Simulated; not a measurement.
Consider CdS in the zinc blende structure (space group F-43m, No. 216).

```xyz
2
Lattice="0.0000 2.9633 2.9633 2.9633 0.0000 2.9633 2.9633 2.9633 0.0000" Properties=species:S:1:pos:R:3 pbc="T T T"
Cd     0.0000     0.0000     0.0000
S      1.4817     1.4817     1.4817
```

Cartesian axes are those of the cell as printed.

The values are results of PBE, no spin-orbit coupling, not measurements.

Strains are applied to the cell and any free atomic positions relax.

One change was made to it. Results:

| quantity | base | after |
|---|---|---|
| shortest interatomic distance | 4.850 bohr | 4.840 bohr |
| valence-band top at Γ (three highest levels, from the VBM) | 0.00, 0.00, 0.00 eV | 0.00, -0.08, -0.15 eV |
| band gap | 1.04 eV | 0.96 eV |

**Question.** Which change produced these results?
A. tensor shear ε_xy = +0.29 %
B. tensor shear ε_xy = +2.00 %
C. tensor shear ε_xy = +1.14 %
D. tensor shear ε_xy = +0.57 %
E. tensor shear ε_xy = +0.86 %

**Answer.** B, tensor shear ε_xy = +2.00 %. For comparison, the band gap in the other runs: tensor shear ε_xy = +1.14 % gives 1.00 eV; tensor shear ε_xy = +0.29 % gives 1.03 eV; tensor shear ε_xy = +0.86 % gives 1.01 eV; tensor shear ε_xy = +0.57 % gives 1.02 eV.

Stability against distortions was not tested.
